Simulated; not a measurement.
Start from MoS2 in the 3R-MoS2 type structure (space group R3m, No. 160; a = 3.175 Å, c = 18.586 Å (hexagonal axes); layered, stacked along the Cartesian z axis).

The values are results of Kohn–Sham DFT with the r2SCAN+rVV10 functional, run with PAW and 500 eV plane waves, no spin-orbit coupling, earlier PAW set, not measurements.

Base values:

| Property | Result |
|---|---|
| Band gap | 1.02 eV |
| Density | 4.91 g/cm³ |
| Shortest interatomic distance | 2.403 Å |
| Hole mass | 0.85 mₑ along k, 0.69 mₑ across (at T) |
| Gap character | indirect, T → k = (0.167, -1/2, -0.167) in the run's primitive reciprocal basis |

It is then changed as follows: a hydrostatic pressure of 0.7 GPa.

### Question
What does the calculation give for the band gap, density, shortest interatomic distance, hole mass and gap character after the change?

### Answer
The band gap decreases by 0.06 eV to 0.96 eV; the density rises by 0.08 g/cm³ to 4.99 g/cm³; the shortest interatomic distance drops by 0.002 Å, from 2.403 Å to 2.401 Å; the hole mass goes from 0.85 mₑ along k, 0.69 mₑ across (at T) to 0.87 mₑ along k, 0.64 mₑ across (at T); the gap character changes from indirect, T → k = (0.167, -1/2, -0.167) in the run's primitive reciprocal basis to indirect, T → Γ–S₀ (56 % along).

Load acts through the strain it causes; cell and atoms are relaxed under it. Effective masses come from finite differences of ±0.01 Å⁻¹. Along k means along the line from Γ to the band edge. Whether these cells are dynamically stable was not tested.
